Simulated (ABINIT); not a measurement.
# A short convergence ladder for MoN (P6_3/mmc, 4 atoms in the cell)

```yaml
crystal:
  lattice:
    - [2.88486, 0.00000, 0.00000]
    - [-1.44243, 2.49837, 0.00000]
    - [0.00000, 0.00000, 5.73520]
  atoms:
    - { symbol: Mo, position: [0.00000, 0.00000, 0.00000] }
    - { symbol: Mo, position: [0.00000, 0.00000, 0.50000] }
    - { symbol: N, position: [0.66667, 0.33333, 0.25000] }
    - { symbol: N, position: [0.33333, 0.66667, 0.75000] }
```

Base method: LDA (PW92), norm-conserving pseudopotentials (PseudoDojo nc-sr-04 LDA standard) (plane waves; ABINIT).

Base settings: pseudos = [Mo.upf, N.upf]; ecut = 42 Ha; occopt = 7; tsmear = 0.1 eV; ngkpt = 6 6 3; nshiftk = 1; shiftk = 0 0 0; potentials = PseudoDojo nc-sr-04 LDA standard; nband = 25; kptopt = 1.

**Zone-centre phonons against the cutoff**

In this ladder: toldfe = default; prtwf = default; prtden = default; istwfk = *1; tolvrs1 = 1e-16; ndtset = 2; prtwf1 = 1; getwfk2 = 1; kptopt2 = 2.

The mesh stays at the base's, so the ladder's end is converged at best in this setting alone.

Frequencies are those of the unrelaxed cell, without the LO-TO term of polar crystals.

Only quantities that move along the ladder and can be compared are tabulated.

| ecut | highest zone-centre frequency (cm⁻¹) | lowest optical frequency (cm⁻¹) |
|---|---|---|
| 21 Ha | 581.1 | 119.4 |
| 29 Ha | 538.1 | 109.9 |
| 42 Ha | 535.6 | 109.4 |
| 63 Ha | 534.9 | 109.4 |

Coarsest ecut that holds the lowest optical frequency within 2 cm⁻¹ of the last step, with all finer ones: 29 Ha; the step before is off by 10 cm⁻¹.

Coarsest ecut that holds the highest zone-centre frequency within 10 cm⁻¹ of the last step, with all finer ones: 29 Ha; the step before is off by 46 cm⁻¹.

On the base run: the starting cell comes from a database of computed structures (which also holds hypothetical and non-ambient phases and stackings), without a prior relaxation at this level. Its lattice was rescaled by up to half a per cent. Spin polarisation is off. In the base run, with a pressure of about -23 GPa the cell is away from its equilibrium volume at this level. Without a gap this mesh is coarse (it stands for a supercell whose shortest vector is 17 Å).
